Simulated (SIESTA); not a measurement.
# A short convergence ladder for InP (R3m, 2 atoms in the cell)

```xyz
2
Lattice="0.0000 2.9262 2.9262 2.9262 0.0000 2.9262 2.9262 2.9262 0.0000" Properties=species:S:1:pos:R:3 pbc="T T T"
In     0.0289     0.0289     0.0289
P      1.4631     1.4631     1.4631
```

Base method: LDA PW92, numerical atomic orbitals DZP, PseudoDojo LDA standard norm-conserving potentials (rewritten from UPF to PSML) run with SIESTA.

Base settings: XC.functional = LDA; XC.authors = PW92; potentials = PseudoDojo LDA standard; PAO.BasisSize = DZP; PAO.EnergyShift = 0.005 Ry; MeshCutoff = 300 Ry; kgrid.MonkhorstPack = 3 3 3; OccupationFunction = FD; ElectronicTemperature = 20 meV; MaxSCFIterations = 150.

**The setting basis size**

Level: DFT, LDA PW92, numerical atomic orbitals TZP, PseudoDojo LDA standard norm-conserving potentials (rewritten from UPF to PSML).

Moved along: PAO.BasisSize.

The second cell is the first with its lattice scaled by 0.98.

The mesh stays at the base's, so the ladder's end is converged at best in this setting alone.

The sets are ordered by size and need not be nested.

Only quantities that move along the ladder and can be compared are tabulated; the gap is left out on so coarse a mesh.

```csv
basis (functions),energy of the compressed cell less the first (meV/atom),pressure (GPa),largest difference of a force vector from the last step's (eV/Å)
SZ (13),63.90,4.30,0.124
DZ (21),36.33,1.45,0.019
SZP (23),40.30,1.98,0.051
DZP (31),26.21,0.48,0.002
TZP (39),20.48,-0.08,0.000
```

Coarsest basis (functions) that holds the forces within 0.005 eV/Å of the last step, with all finer ones: DZP (31); the step before is off by 0.051 eV/Å.

Coarsest basis (functions) that holds the energy of the compressed cell less the first within 2 meV/atom: not settled: the last two steps still differ by 5.7 meV/atom, over half the tolerance, so the ladder does not show it.

Coarsest basis (functions) that holds the pressure within 1 GPa: not settled: the last two steps still differ by 0.56 GPa, over half the tolerance, so the ladder does not show it.

On the base run: the starting cell has typed, rounded lattice constants, without a prior relaxation at this level. Its lattice was rescaled by up to half a per cent. One atom was moved a little off its site on purpose. Values carry the incompleteness of an atom-centred basis.

Left out of this page: 1 run of the series failed or unconverged.
